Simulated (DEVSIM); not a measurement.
Structure: Ru/Ta2O5/n-Si capacitor, at 300 K.

```csv
layer (left to right),material,thickness (nm),Nd (cm⁻³)
1,Ta2O5,3.40,-
2,Si,12000,2.3e15
```

Metal gate on the left, work function 4.7 eV. Fixed charge at the semiconductor interface -2.3e11 cm⁻² (in units of +e); no interface traps.

This is a model device: material constants are rounded textbook-type values typed into the input, and sizes, dopings and lifetimes were drawn at random. Values at 300 K.

| parameter | Ta2O5 | Si |
|---|---|---|
| gap (eV) | 4.4 | 1.124 |
| affinity (eV) | 3.3 | 4.05 |
| permittivity | 24 | 11.7 |
| Nc (cm⁻³) | - | 2.86e19 |
| Nv (cm⁻³) | - | 3.1e19 |

Simulated with DEVSIM: 1D Poisson equation in equilibrium, Boltzmann statistics, complete ionisation; no quantum confinement or tunnelling. Metal contacts follow the ideal Schottky-Mott rule: no Fermi-level pinning, no interface dipoles.

The Ta2O5 thickness was swept, all else fixed.

```tsv
Ta2O5 thickness (μm)	capacitance of the dielectric stack (μF/cm²)
0.0014	15.2
0.0019	11.2
0.0024	8.85
0.0029	7.33
0.0034	6.25
0.0041	5.18
```

From the first row to the last the capacitance of the dielectric stack goes from 15.2 to 5.18.
